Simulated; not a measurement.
A structure of fluorite-type NiSi2 (0 0 1) on silicon (0 0 1), Sb on 1 of 2 substrate sites at each interface (film strained to the substrate, faces as cut) off equilibrium:

```
CELL_PARAMETERS angstrom
      7.73575     0.00000     0.01030
      0.00000     3.86787    -0.05053
      3.26416    -0.07341    27.96015
ATOMIC_POSITIONS crystal
  Si 0.49557 0.90103 0.06234
  Si 0.95394 0.89338 0.06179
  Sb 0.24102 0.17604 0.02008
  Si 0.74762 0.05550 0.01145
  Si 0.67970 0.42086 0.16266
  Si 0.17967 0.42220 0.16013
  Si 0.45672 0.41071 0.11232
  Si 0.94391 0.40388 0.11166
  Si 0.38627 0.94007 0.25956
  Si 0.88809 0.93998 0.25970
  Si 0.15809 0.92953 0.20970
  Si 0.65834 0.92916 0.21138
  Si 0.59518 0.45438 0.35786
  Si 0.09619 0.45455 0.35737
  Si 0.36630 0.44708 0.30855
  Si 0.86696 0.44726 0.30868
  Si 0.30015 0.97047 0.45601
  Si 0.80482 0.96796 0.45530
  Si 0.07500 0.96102 0.40602
  Si 0.57350 0.96085 0.40708
  Sb 0.50447 0.46076 0.56097
  Si 0.00512 0.44491 0.55580
  Si 0.26543 0.47598 0.50481
  Si 0.79126 0.47320 0.50346
  Ni 0.09636 0.84640 0.78863
  Ni 0.60035 0.74973 0.78338
  Ni 0.37816 0.28191 0.69325
  Ni 0.89208 0.30629 0.69211
  Ni 0.00827 0.83983 0.97394
  Ni 0.51411 0.85423 0.97737
  Ni 0.30745 0.33757 0.87798
  Ni 0.79403 0.28838 0.87772
  Si 0.87044 0.78969 0.73835
  Si 0.36130 0.77476 0.74102
  Si 0.11541 0.30663 0.73836
  Si 0.62006 0.25780 0.73509
  Si 0.14503 0.11239 0.64223
  Si 0.66827 0.10701 0.64661
  Si 0.91530 0.69676 0.63225
  Si 0.40349 0.75980 0.64820
  Si 0.77819 0.81954 0.92860
  Si 0.28161 0.82897 0.92813
  Si 0.03038 0.34002 0.92825
  Si 0.53187 0.35275 0.93145
  Si 0.06864 0.33339 0.83571
  Si 0.57103 0.27881 0.83196
  Si 0.82450 0.79734 0.83121
  Si 0.33216 0.82758 0.83314
```

Computed with PBE (plane waves to 420 eV, PAW). Scalar-relativistic, without spin–orbit coupling; the runs are not spin-polarised. Its k-point mesh 4×7×1, Fermi–Dirac width 0.05 eV.

### Question
What forces act on the atoms (eV/Å, in the order given), and what is the pressure?

### Answer
```tsv
atom	Fx	Fy	Fz
Si1	-0.087	-0.338	0.576
Si2	0.066	-0.307	0.424
Sb3	-0.054	0.334	0.149
Si4	0.058	0.294	0.301
Si5	-0.037	0.102	0.029
Si6	-0.050	-0.014	-0.157
Si7	-0.107	-0.061	-0.146
Si8	0.217	-0.039	-0.022
Si9	-0.020	-0.005	-0.036
Si10	0.028	0.013	-0.012
Si11	0.027	-0.007	-0.014
Si12	-0.011	-0.057	-0.017
Si13	-0.027	0.006	-0.021
Si14	-0.022	0.004	-0.008
Si15	0.026	-0.027	-0.015
Si16	-0.022	-0.030	0.019
Si17	-0.011	-0.057	-0.049
Si18	-0.035	-0.039	-0.131
Si19	-0.035	0.012	0.018
Si20	-0.035	0.005	0.015
Sb21	0.255	-0.285	0.353
Si22	0.040	-0.215	0.232
Si23	-0.013	0.187	-0.180
Si24	0.061	0.114	-0.008
Ni25	0.011	-0.811	0.060
Ni26	-0.207	0.501	0.269
Ni27	0.174	-0.476	0.145
Ni28	-0.018	-0.844	0.289
Ni29	0.190	0.322	-0.158
Ni30	-0.312	0.281	-0.458
Ni31	-0.080	-0.330	0.621
Ni32	0.257	0.598	0.570
Si33	0.128	0.323	-0.118
Si34	0.028	0.265	-0.286
Si35	-0.169	0.252	0.198
Si36	-0.003	-0.004	0.431
Si37	0.062	0.776	-0.550
Si38	-0.175	0.549	-0.848
Si39	-0.078	0.012	0.026
Si40	-0.009	-0.071	-0.542
Si41	-0.039	-0.473	-0.310
Si42	0.187	0.131	0.125
Si43	-0.077	-0.154	-0.092
Si44	-0.070	-0.173	-0.287
Si45	0.103	0.164	-0.280
Si46	0.171	-0.024	-0.141
Si47	-0.080	-0.176	0.211
Si48	-0.204	-0.224	-0.176
```

Pressure: 0.89 GPa.
